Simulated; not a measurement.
Base system: CoO in the zinc blende structure (space group F-43m, No. 216; ferromagnetic).

```cif
data_Co4O4
_chemical_formula_sum 'Co4 O4'
_space_group_name_H-M_alt 'F-43m'
_space_group_IT_number 216
_space_group_name_Hall 'F -4 2 3'
_cell_length_a 4.56457
_cell_length_b 4.56457
_cell_length_c 4.56457
_cell_angle_alpha 90.000
_cell_angle_beta 90.000
_cell_angle_gamma 90.000
loop_
_atom_site_label
_atom_site_type_symbol
_atom_site_symmetry_multiplicity
_atom_site_Wyckoff_symbol
_atom_site_fract_x
_atom_site_fract_y
_atom_site_fract_z
_atom_site_occupancy
Co1 Co 4 b 0.50000 0.50000 0.50000 1
O1 O 4 c 0.25000 0.25000 0.25000 1
```
(The calculation used a cell of 2 atoms; values per cell refer to that cell.)

Computed with PBEsol+U (U_eff on d states: Co 3.32 eV) (PAW; 420 eV plane waves; no spin-orbit coupling).

One change was made to it. Results:

| quantity | base | after |
|---|---|---|
| gap character (in this cell's own zone, which can be folded) | direct at Γ | indirect, X → Γ |
| energy relative to the base (σ→0) | 0 meV/atom | -60 meV/atom |
| space group of the relaxed atoms (spins ignored) | F-43m | I-4m2 |
| band gap | 0.29 eV | 0.86 eV |
| largest site moment | 2.45 μB | 2.34 μB |
| shortest interatomic distance | 1.977 Å | 1.961 Å |

Problem. Which of these changes matches the shifts? (q is given in the reciprocal vectors of the 2-atom primitive cell, not of the cubic cell above.)
A. ↑↓ start, q = (0, 0, 1/2), 4 atoms
B. ↑↓ start, q = (0, 1/2, 1/2), 4 atoms
C. non-magnetic

Solution. B, ↑↓ start, q = (0, 1/2, 1/2), 4 atoms. For comparison, the band gap in the other runs: ↑↓ start, q = (0, 0, 1/2), 4 atoms gives 0.85 eV; non-magnetic gives zero.

The ferromagnetic base is not the ground state at this level: both antiparallel orders lie lower. The wave vector q = (0, 1/2, 1/2) singles out a cubic axis, so the cell relaxes to a tetragonal one; q = (0, 0, 1/2) singles out a body diagonal and gives a rhombohedral one. Larger magnetic cells were not tried. The base started in R3m and relaxed to F-43m at this level; stability against other distortions is untested. Whether a small gap is open or closed can change with the level of theory. The X of the antiparallel run is (0, 1/2, 0) of its 4-atom tetragonal cell.
